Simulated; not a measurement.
A periodic model of liquid or glassy (it is in mid-quench) Si24O50Ge: The frame is taken from the quench, at a set temperature of 2537 K (mean kinetic temperature of the ramp that ends there 2908 K), run with the CHGNet potential and a short-range wall. O atoms were pushed apart under 1.9 Å during the dynamics, to hinder bonds among them. The volume is set by the preparation, not predicted. It is a model cell: composition and starting density were chosen by hand, and all elements were melted together. The stretch lasted under a few ps.

```
GeO50Si24
1.0
   10.41850     0.00000     0.00000
    0.00000    10.41850     0.00000
    0.00000     0.00000    10.41850
Si O Ge
24 50 1
Cartesian
  9.02586   0.20166   9.43996
  0.79446   1.51608   7.79061
  9.56003   7.92875   9.24739
  6.83168   1.96903   4.81985
  3.29901   2.97089   2.05154
  9.61905   6.98087   1.89545
  2.87470   8.48224  10.26068
  7.57042   2.51449   0.15590
  5.57631   3.21242   9.81870
  5.36640   4.60880   3.38012
  1.33571   5.01098   3.24029
  7.33328   5.06074   1.21623
  1.40324   0.73179   3.03162
  1.85423   4.08859   6.00580
  5.83677   8.65162   1.85558
  9.94999   5.65384   7.30858
  2.06675   0.96650   0.28598
  9.87613   9.32305   4.23941
  7.32077  10.30623   3.77604
  1.92497   9.87945   6.07642
  3.61014   7.39490   2.41046
  4.60967   4.85022   7.13572
  6.55645   8.97921   9.35286
  4.03461   8.11920   7.57426
  6.21746   4.46015   6.80651
 10.05792   9.49294   9.69690
  1.63162   2.67436   6.80827
  2.82465  10.01897  10.22385
  6.04701   3.56674   4.08892
  1.09977   5.37820   6.90755
  6.35660   5.02191  10.30265
  6.77001   5.27287   2.72464
  8.14054   3.52905   1.22759
  2.82022   7.90260   8.69668
  8.43465   1.22732   0.20984
  1.25276   1.61872   9.45798
  2.75206   7.26040   0.95166
  1.35377   0.13666   7.37183
  3.30288   8.95572   6.43307
  8.94199   5.46642   5.89114
  0.38010   5.68843   2.34644
  5.52282   8.87682   8.05812
  4.95199   3.61637   2.27972
  5.07595   7.00420   1.60892
  2.54604   1.97215   3.07774
  2.70741   6.68216   3.35881
  7.22025   9.00940   2.80026
  4.52346   5.52367   4.25414
 10.23262   0.45163   3.41607
  4.76853   3.74692   8.43584
  4.38102   9.10840   2.70605
  1.07860   0.43197   1.26236
  2.37705   4.18487   2.39173
  8.50302   6.12779   1.18821
 10.12607   7.39842   0.27874
  7.85830   7.88901   9.50740
  7.40962  10.11794   8.71612
  9.57000   1.18808   8.30879
  5.92289   0.72732   4.75307
  3.42987   4.35293   5.85892
  5.69668   9.19360   0.17947
  2.24497  10.00946   4.24343
  9.52448   7.16829   7.95980
  4.47087   6.35759   7.50464
  9.18913   4.97507   8.43384
  0.98206   4.27857   4.69798
  3.28143   2.19252   0.69490
  7.25591   2.76462   9.07437
  8.37964   9.16048   4.87036
  5.96564   2.04768   0.54245
  0.39169   9.13120   5.46725
 10.02881   8.30616   3.00346
  7.89864   2.41489   6.06475
  8.03086   1.44958   3.88618
  7.92804   4.10234   6.85879
```

Method: PBE, scalar-relativistic without spin-orbit coupling (plane waves to 420 eV, PAW). Sampling: the zone centre alone; Fermi-Dirac width 0.1 eV; no spin polarisation.

Question: What static pressure (without the ions' kinetic part) does the frame have on this sampling and cutoff?

Answer: 3.1 kbar

Question: Give the DFT forces beside those of the CHGNet potential, and the mean absolute difference of the components.

Answer: 
```json
[
 {"atom": "Si1", "Fx": "-6.04", "Fy": "3.46", "Fz": "-1.30", "Fx CHGNet": "-5.71", "Fy CHGNet": "3.40", "Fz CHGNet": "-0.83"},
 {"atom": "Si2", "Fx": "-2.02", "Fy": "3.26", "Fz": "4.61", "Fx CHGNet": "-1.98", "Fy CHGNet": "3.25", "Fz CHGNet": "4.65"},
 {"atom": "Si3", "Fx": "-3.57", "Fy": "1.58", "Fz": "6.89", "Fx CHGNet": "-3.00", "Fy CHGNet": "1.32", "Fz CHGNet": "7.18"},
 {"atom": "Si4", "Fx": "0.67", "Fy": "9.37", "Fz": "0.31", "Fx CHGNet": "1.06", "Fy CHGNet": "8.70", "Fz CHGNet": "0.40"},
 {"atom": "Si5", "Fx": "4.44", "Fy": "1.62", "Fz": "2.21", "Fx CHGNet": "4.36", "Fy CHGNet": "1.37", "Fz CHGNet": "1.84"},
 {"atom": "Si6", "Fx": "4.78", "Fy": "0.72", "Fz": "-1.55", "Fx CHGNet": "4.82", "Fy CHGNet": "1.09", "Fz CHGNet": "-1.78"},
 {"atom": "Si7", "Fx": "-0.30", "Fy": "-4.49", "Fz": "-1.00", "Fx CHGNet": "-0.27", "Fy CHGNet": "-4.63", "Fz CHGNet": "-0.81"},
 {"atom": "Si8", "Fx": "1.46", "Fy": "-1.50", "Fz": "2.36", "Fx CHGNet": "0.87", "Fy CHGNet": "-1.84", "Fz CHGNet": "2.05"},
 {"atom": "Si9", "Fx": "1.95", "Fy": "3.89", "Fz": "-3.09", "Fx CHGNet": "2.10", "Fy CHGNet": "3.19", "Fz CHGNet": "-2.72"},
 {"atom": "Si10", "Fx": "0.39", "Fy": "7.84", "Fz": "-1.82", "Fx CHGNet": "0.84", "Fy CHGNet": "6.83", "Fz CHGNet": "-3.38"},
 {"atom": "Si11", "Fx": "5.35", "Fy": "0.11", "Fz": "3.66", "Fx CHGNet": "5.08", "Fy CHGNet": "-0.29", "Fz CHGNet": "3.80"},
 {"atom": "Si12", "Fx": "-1.43", "Fy": "-2.41", "Fz": "1.34", "Fx CHGNet": "-1.01", "Fy CHGNet": "-2.05", "Fz CHGNet": "0.37"},
 {"atom": "Si13", "Fx": "0.77", "Fy": "-2.25", "Fz": "1.37", "Fx CHGNet": "0.48", "Fy CHGNet": "-2.12", "Fz CHGNet": "0.98"},
 {"atom": "Si14", "Fx": "-0.33", "Fy": "2.25", "Fz": "3.32", "Fx CHGNet": "-0.93", "Fy CHGNet": "1.76", "Fz CHGNet": "3.57"},
 {"atom": "Si15", "Fx": "-4.28", "Fy": "-2.07", "Fz": "-0.48", "Fx CHGNet": "-3.13", "Fy CHGNet": "-1.37", "Fz CHGNet": "-0.67"},
 {"atom": "Si16", "Fx": "0.57", "Fy": "2.94", "Fz": "-4.23", "Fx CHGNet": "1.27", "Fy CHGNet": "3.40", "Fz CHGNet": "-3.70"},
 {"atom": "Si17", "Fx": "3.88", "Fy": "4.36", "Fz": "-5.29", "Fx CHGNet": "3.72", "Fy CHGNet": "4.12", "Fz CHGNet": "-5.40"},
 {"atom": "Si18", "Fx": "-0.58", "Fy": "1.52", "Fz": "-0.58", "Fx CHGNet": "-0.86", "Fy CHGNet": "1.79", "Fz CHGNet": "-0.94"},
 {"atom": "Si19", "Fx": "1.46", "Fy": "0.14", "Fz": "5.19", "Fx CHGNet": "1.57", "Fy CHGNet": "0.38", "Fz CHGNet": "4.52"},
 {"atom": "Si20", "Fx": "-0.59", "Fy": "-4.53", "Fz": "-7.39", "Fx CHGNet": "-0.74", "Fy CHGNet": "-4.26", "Fz CHGNet": "-6.36"},
 {"atom": "Si21", "Fx": "4.45", "Fy": "2.29", "Fz": "-1.73", "Fx CHGNet": "4.40", "Fy CHGNet": "3.09", "Fz CHGNet": "-3.60"},
 {"atom": "Si22", "Fx": "1.97", "Fy": "-2.90", "Fz": "-1.74", "Fx CHGNet": "2.36", "Fy CHGNet": "-3.27", "Fz CHGNet": "-1.00"},
 {"atom": "Si23", "Fx": "4.05", "Fy": "-2.78", "Fz": "-4.69", "Fx CHGNet": "3.44", "Fy CHGNet": "-2.96", "Fz CHGNet": "-4.30"},
 {"atom": "Si24", "Fx": "3.26", "Fy": "-2.71", "Fz": "1.60", "Fx CHGNet": "3.16", "Fy CHGNet": "-2.43", "Fz CHGNet": "2.23"},
 {"atom": "O25", "Fx": "-0.49", "Fy": "1.13", "Fz": "-0.95", "Fx CHGNet": "0.27", "Fy CHGNet": "1.36", "Fz CHGNet": "-1.43"},
 {"atom": "O26", "Fx": "1.07", "Fy": "-1.77", "Fz": "-1.07", "Fx CHGNet": "0.75", "Fy CHGNet": "-2.00", "Fz CHGNet": "-1.39"},
 {"atom": "O27", "Fx": "-2.29", "Fy": "-2.11", "Fz": "1.33", "Fx CHGNet": "-2.03", "Fy CHGNet": "-1.54", "Fz CHGNet": "1.05"},
 {"atom": "O28", "Fx": "1.09", "Fy": "0.90", "Fz": "-0.14", "Fx CHGNet": "1.24", "Fy CHGNet": "1.25", "Fz CHGNet": "-0.10"},
 {"atom": "O29", "Fx": "7.85", "Fy": "-12.96", "Fz": "10.37", "Fx CHGNet": "8.01", "Fy CHGNet": "-12.91", "Fz CHGNet": "10.99"},
 {"atom": "O30", "Fx": "0.40", "Fy": "-0.90", "Fz": "0.29", "Fx CHGNet": "0.36", "Fy CHGNet": "-0.97", "Fz CHGNet": "0.40"},
 {"atom": "O31", "Fx": "-1.17", "Fy": "-2.46", "Fz": "0.34", "Fx CHGNet": "-1.15", "Fy CHGNet": "-2.42", "Fz CHGNet": "0.76"},
 {"atom": "O32", "Fx": "-0.04", "Fy": "0.96", "Fz": "-1.42", "Fx CHGNet": "-0.60", "Fy CHGNet": "1.26", "Fz CHGNet": "-0.85"},
 {"atom": "O33", "Fx": "-0.14", "Fy": "1.99", "Fz": "0.26", "Fx CHGNet": "-0.17", "Fy CHGNet": "2.09", "Fz CHGNet": "0.24"},
 {"atom": "O34", "Fx": "0.42", "Fy": "0.96", "Fz": "2.35", "Fx CHGNet": "0.57", "Fy CHGNet": "0.93", "Fz CHGNet": "1.98"},
 {"atom": "O35", "Fx": "3.18", "Fy": "-4.25", "Fz": "0.44", "Fx CHGNet": "3.26", "Fy CHGNet": "-4.34", "Fz CHGNet": "0.55"},
 {"atom": "O36", "Fx": "1.10", "Fy": "0.50", "Fz": "-1.46", "Fx CHGNet": "1.40", "Fy CHGNet": "0.69", "Fz CHGNet": "-1.33"},
 {"atom": "O37", "Fx": "-0.64", "Fy": "3.33", "Fz": "-2.33", "Fx CHGNet": "-0.80", "Fy CHGNet": "3.46", "Fz CHGNet": "-2.19"},
 {"atom": "O38", "Fx": "1.61", "Fy": "-1.62", "Fz": "-0.61", "Fx CHGNet": "1.60", "Fy CHGNet": "-1.77", "Fz CHGNet": "-1.00"},
 {"atom": "O39", "Fx": "-1.48", "Fy": "1.10", "Fz": "-0.91", "Fx CHGNet": "-1.42", "Fy CHGNet": "1.11", "Fz CHGNet": "-1.23"},
 {"atom": "O40", "Fx": "0.16", "Fy": "-1.66", "Fz": "2.27", "Fx CHGNet": "-0.21", "Fy CHGNet": "-1.89", "Fz CHGNet": "2.31"},
 {"atom": "O41", "Fx": "-5.95", "Fy": "4.14", "Fz": "-2.80", "Fx CHGNet": "-5.94", "Fy CHGNet": "4.29", "Fz CHGNet": "-2.81"},
 {"atom": "O42", "Fx": "-3.81", "Fy": "-2.16", "Fz": "-0.77", "Fx CHGNet": "-4.18", "Fy CHGNet": "-2.52", "Fz CHGNet": "-1.11"},
 {"atom": "O43", "Fx": "-7.62", "Fy": "-4.13", "Fz": "-6.33", "Fx CHGNet": "-7.96", "Fy CHGNet": "-3.69", "Fz CHGNet": "-5.93"},
 {"atom": "O44", "Fx": "1.62", "Fy": "2.53", "Fz": "1.07", "Fx CHGNet": "1.83", "Fy CHGNet": "2.10", "Fz CHGNet": "1.90"},
 {"atom": "O45", "Fx": "-1.93", "Fy": "-3.00", "Fz": "1.18", "Fx CHGNet": "-1.64", "Fy CHGNet": "-3.21", "Fz CHGNet": "1.41"},
 {"atom": "O46", "Fx": "-4.69", "Fy": "-2.38", "Fz": "2.78", "Fx CHGNet": "-4.37", "Fy CHGNet": "-3.31", "Fz CHGNet": "3.85"},
 {"atom": "O47", "Fx": "-2.70", "Fy": "0.31", "Fz": "-3.12", "Fx CHGNet": "-3.11", "Fy CHGNet": "0.28", "Fz CHGNet": "-3.24"},
 {"atom": "O48", "Fx": "-0.48", "Fy": "2.28", "Fz": "0.36", "Fx CHGNet": "-0.95", "Fy CHGNet": "2.79", "Fz CHGNet": "0.63"},
 {"atom": "O49", "Fx": "1.16", "Fy": "-0.88", "Fz": "1.13", "Fx CHGNet": "0.96", "Fy CHGNet": "-0.84", "Fz CHGNet": "1.33"},
 {"atom": "O50", "Fx": "-1.71", "Fy": "-1.17", "Fz": "2.58", "Fx CHGNet": "-2.64", "Fy CHGNet": "-0.87", "Fz CHGNet": "2.28"},
 {"atom": "O51", "Fx": "0.67", "Fy": "-1.86", "Fz": "-1.46", "Fx CHGNet": "0.39", "Fy CHGNet": "-2.19", "Fz CHGNet": "-1.32"},
 {"atom": "O52", "Fx": "-2.21", "Fy": "-0.84", "Fz": "7.41", "Fx CHGNet": "-2.19", "Fy CHGNet": "-0.74", "Fz CHGNet": "7.71"},
 {"atom": "O53", "Fx": "-1.12", "Fy": "1.77", "Fz": "-0.96", "Fx CHGNet": "-0.90", "Fy CHGNet": "1.98", "Fz CHGNet": "-0.88"},
 {"atom": "O54", "Fx": "-0.72", "Fy": "0.85", "Fz": "0.94", "Fx CHGNet": "-1.18", "Fy CHGNet": "0.25", "Fz CHGNet": "1.30"},
 {"atom": "O55", "Fx": "1.76", "Fy": "-0.34", "Fz": "1.54", "Fx CHGNet": "1.86", "Fy CHGNet": "-0.25", "Fz CHGNet": "1.35"},
 {"atom": "O56", "Fx": "-1.24", "Fy": "0.56", "Fz": "0.88", "Fx CHGNet": "-1.68", "Fy CHGNet": "0.99", "Fz CHGNet": "0.75"},
 {"atom": "O57", "Fx": "4.23", "Fy": "3.70", "Fz": "0.73", "Fx CHGNet": "4.80", "Fy CHGNet": "3.86", "Fz CHGNet": "0.82"},
 {"atom": "O58", "Fx": "2.82", "Fy": "2.06", "Fz": "-3.42", "Fx CHGNet": "2.60", "Fy CHGNet": "1.87", "Fz CHGNet": "-3.69"},
 {"atom": "O59", "Fx": "-0.91", "Fy": "-4.75", "Fz": "-1.15", "Fx CHGNet": "-1.24", "Fy CHGNet": "-4.70", "Fz CHGNet": "-1.00"},
 {"atom": "O60", "Fx": "1.18", "Fy": "-0.32", "Fz": "3.57", "Fx CHGNet": "1.56", "Fy CHGNet": "-0.13", "Fz CHGNet": "3.52"},
 {"atom": "O61", "Fx": "-1.83", "Fy": "-0.09", "Fz": "6.16", "Fx CHGNet": "-1.51", "Fy CHGNet": "-0.02", "Fz CHGNet": "6.42"},
 {"atom": "O62", "Fx": "-0.52", "Fy": "2.98", "Fz": "0.65", "Fx CHGNet": "-0.26", "Fy CHGNet": "3.07", "Fz CHGNet": "0.38"},
 {"atom": "O63", "Fx": "3.26", "Fy": "-0.86", "Fz": "-4.94", "Fx CHGNet": "3.41", "Fy CHGNet": "-0.36", "Fz CHGNet": "-5.39"},
 {"atom": "O64", "Fx": "-1.20", "Fy": "4.33", "Fz": "-0.02", "Fx CHGNet": "-1.17", "Fy CHGNet": "4.06", "Fz CHGNet": "-0.31"},
 {"atom": "O65", "Fx": "-2.96", "Fy": "-5.37", "Fz": "1.89", "Fx CHGNet": "-3.14", "Fy CHGNet": "-5.94", "Fz CHGNet": "1.39"},
 {"atom": "O66", "Fx": "-0.12", "Fy": "0.44", "Fz": "-3.73", "Fx CHGNet": "-0.06", "Fy CHGNet": "0.56", "Fz CHGNet": "-4.02"},
 {"atom": "O67", "Fx": "-1.72", "Fy": "-2.54", "Fz": "-2.88", "Fx CHGNet": "-1.91", "Fy CHGNet": "-2.73", "Fz CHGNet": "-2.93"},
 {"atom": "O68", "Fx": "-2.70", "Fy": "2.23", "Fz": "-2.82", "Fx CHGNet": "-2.31", "Fy CHGNet": "2.45", "Fz CHGNet": "-2.73"},
 {"atom": "O69", "Fx": "-1.78", "Fy": "3.39", "Fz": "-1.85", "Fx CHGNet": "-1.68", "Fy CHGNet": "3.10", "Fz CHGNet": "-1.20"},
 {"atom": "O70", "Fx": "-1.18", "Fy": "1.08", "Fz": "-1.05", "Fx CHGNet": "-1.17", "Fy CHGNet": "1.66", "Fz CHGNet": "-1.23"},
 {"atom": "O71", "Fx": "3.19", "Fy": "-0.06", "Fz": "3.76", "Fx CHGNet": "3.20", "Fy CHGNet": "-0.07", "Fz CHGNet": "3.78"},
 {"atom": "O72", "Fx": "-0.85", "Fy": "-3.86", "Fz": "-3.29", "Fx CHGNet": "-0.84", "Fy CHGNet": "-3.99", "Fz CHGNet": "-3.15"},
 {"atom": "O73", "Fx": "-0.79", "Fy": "1.33", "Fz": "0.56", "Fx CHGNet": "-1.16", "Fy CHGNet": "1.86", "Fz CHGNet": "0.86"},
 {"atom": "O74", "Fx": "0.18", "Fy": "-2.83", "Fz": "-3.04", "Fx CHGNet": "0.29", "Fy CHGNet": "-2.82", "Fz CHGNet": "-3.60"},
 {"atom": "Ge75", "Fx": "-0.28", "Fy": "0.60", "Fz": "-0.33", "Fx CHGNet": "-0.70", "Fy CHGNet": "0.41", "Fz CHGNet": "0.02"}
]
```
(forces in eV/Å)
Mean absolute difference 0.304 eV/Å against an r.m.s. DFT component of 3.00 eV/Å.
